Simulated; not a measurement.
# A constructed model of the (111) surface of fcc Rh, a pseudomorphic layer of V in the other hollow (bottom of the slab: a bare face, its two planes held)

The numbers are results of PBE (plane waves to 420 eV, PAW), not measurements.

Set-up: 7 atoms, 13.7 Å thick at the start with caps and adatoms (thin: gaps and levels are the slab's own); mesh 16x16x1; 0.1 eV smearing; dipole correction on; 2 atoms held, the rest relaxed; start symmetry kept, larger cells not searched; spin-polarised, ending with about 0.7 μB a cell; orders that need a larger cell were not tried, no spin-orbit, no U. In PBE it is, or lies within 0.01 eV a 1x1 cell of, the lowest of the 2 structures of its composition computed so far; subsurface sites and larger cells were not tried.

* **work function of the top face**: 4.61 eV
* **energy released by relaxation**: 0.71 eV
* **magnetic moment of the cell**: 0.66 μB
* **cost**: about 8 core-minutes (a rough figure)
